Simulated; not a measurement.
Base system: C in the diamond structure (space group Fd-3m, No. 227).

```
C
1.0
    0.00000     1.78579     1.78579
    1.78579     0.00000     1.78579
    1.78579     1.78579     0.00000
C
2
Direct
  0.00000   0.00000   0.00000
  0.25000   0.25000   0.25000
```

Cartesian axes are those of the cell as printed.

Method: PBE, without spin-orbit coupling.

Strains are applied to the cell and any free atomic positions relax.

One change was made to it. Results:

```csv
quantity,base,after
smallest direct gap,5.58 eV,5.05 eV
"valley order (the lowest conduction-band minima on the path, energy above the VBM, named in the base's zone)","a point along ⟨100⟩, about 1.2 Å⁻¹ from Γ 4.13 eV","a point along [001], about 1.3 Å⁻¹ from Γ 3.95 eV; a point along [100], about 1.2 Å⁻¹ from Γ 4.08 eV; Γ 5.05 eV"
"valence-band top at Γ (three highest levels, from the VBM)","0.00, 0.00, 0.00 eV","0.00, -0.07, -0.09 eV"
energy relative to the base (free energy F),0 meV/atom,+12 meV/atom
```

Which of these changes matches the shifts?
A) tensor shear ε_xy = +0.29 %
B) tensor shear ε_xy = +0.57 %
C) tensor shear ε_xy = +1.71 %

C, tensor shear ε_xy = +1.71 %. For comparison, the valley order in the other runs: tensor shear ε_xy = +0.57 % gives a point along [001], about 1.3 Å⁻¹ from Γ 4.10 eV; a point along [100], about 1.2 Å⁻¹ from Γ 4.14 eV; Γ 5.41 eV; tensor shear ε_xy = +0.29 % gives a point along [001], about 1.3 Å⁻¹ from Γ 4.12 eV; a point along [100], about 1.2 Å⁻¹ from Γ 4.12 eV.

Whether these cells are dynamically stable was not tested.
